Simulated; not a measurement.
**Response to strain and stress in InAs**

Take InAs in the zinc blende structure (space group F-43m, No. 216) as the base.

```
InAs
1.0
    0.00000     3.09316     3.09316
    3.09316     0.00000     3.09316
    3.09316     3.09316     0.00000
As In
1 1
Cartesian
  4.63974   4.63974   4.63974
  0.00000   0.00000   0.00000
```

Cartesian axes are those of the cell as printed.

Strains are applied to the cell and any free atomic positions relax; under stress the whole cell relaxes.

Calculations: PBE (plane waves to 420 eV, PAW, no spin-orbit coupling).

Candidates:
(a) uniaxial stress, 0.5 GPa tension along z
(b) uniaxial strain ε_zz = +5.50 %
(c) isotropic strain +1.87 %
(d) isotropic strain −1.49 %

Notes on the quantities. energy relative to the base: free energy F.

### Question
Order them by energy relative to the base, lowest first.

### Answer
(a) uniaxial stress, 0.5 GPa tension along z (+0.5 meV/atom), (d) isotropic strain −1.49 % (+9.6 meV/atom), (c) isotropic strain +1.87 % (+13 meV/atom), (b) uniaxial strain ε_zz = +5.50 % (+19 meV/atom)

A case with no gap was solved on a k-mesh chosen for an insulator, which is coarse for it. Stability under load was not tested beyond the relaxation. The final runs are not spin-polarised.

The program is a code for electronic structure.
